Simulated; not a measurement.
**A computed series for TaC: response to strain**

Start from TaC in the rock salt structure (space group Fm-3m, No. 225; relaxed with 0.1 eV smearing).

```
CELL_PARAMETERS angstrom
      0.00000     2.23793     2.23793
      2.23793     0.00000     2.23793
      2.23793     2.23793     0.00000
ATOMIC_POSITIONS crystal
  C  0.00000 0.00000 0.00000
  Ta 0.50000 0.50000 0.50000
```

Cartesian axes are those of the cell as printed.

Strains are applied to the cell and any free atomic positions relax; under biaxial strain the out-of-plane vector relaxes too; under stress the whole cell relaxes.

Calculations: PBE, no SOC.

Notes on the quantities. pressure: mean of the normal stresses; energy relative to the base: free energy F.

| variant | pressure | energy relative to the base | space group | volume per atom |
|---|---|---|---|---|
| base | 0.0 GPa | 0 meV/atom | Fm-3m (No. 225) | 11.21 Å³ |
| biaxial strain −0.66 %, plane normal [001] | 3.7 GPa | +2.5 meV/atom | I4/mmm (No. 139) | 11.09 Å³ |
| biaxial strain +1.73 %, plane normal [111] | -6.7 GPa | +12 meV/atom | R-3m (No. 166) | 11.46 Å³ |
| biaxial strain +4.61 %, plane normal [111] | -16.3 GPa | +84 meV/atom | R-3m (No. 166) | 11.88 Å³ |
| isotropic strain +1.74 % | -15.0 GPa | +29 meV/atom | Fm-3m (No. 225) | 11.80 Å³ |
| isotropic strain +5.07 % | -35.1 GPa | +0.223 eV/atom | Fm-3m (No. 225) | 13.00 Å³ |
| uniaxial strain ε_zz = −4.29 % | 17.1 GPa | +55 meV/atom | I4/mmm (No. 139) | 10.73 Å³ |
| tensor shear ε_xy = −2.13 % | 0.2 GPa | +11 meV/atom | Immm (No. 71) | 11.20 Å³ |
| uniaxial stress, 8 GPa compression along x | – | +3.0 meV/atom | I4/mmm (No. 139) | 11.12 Å³ |
| uniaxial stress, 5 GPa tension along z | – | (withheld) | I4/mmm (No. 139) | (withheld) |

Task: Complete the table.

Result: 
- uniaxial stress, 5 GPa tension along z, energy relative to the base: +1.3 meV/atom
- uniaxial stress, 5 GPa tension along z, volume per atom: 11.27 Å³

Stability under load was not tested beyond the relaxation. No other phases were tried; the real material may already have changed phase under such loads. All final runs are without spin polarisation. An odd electron count without spin: TaC.
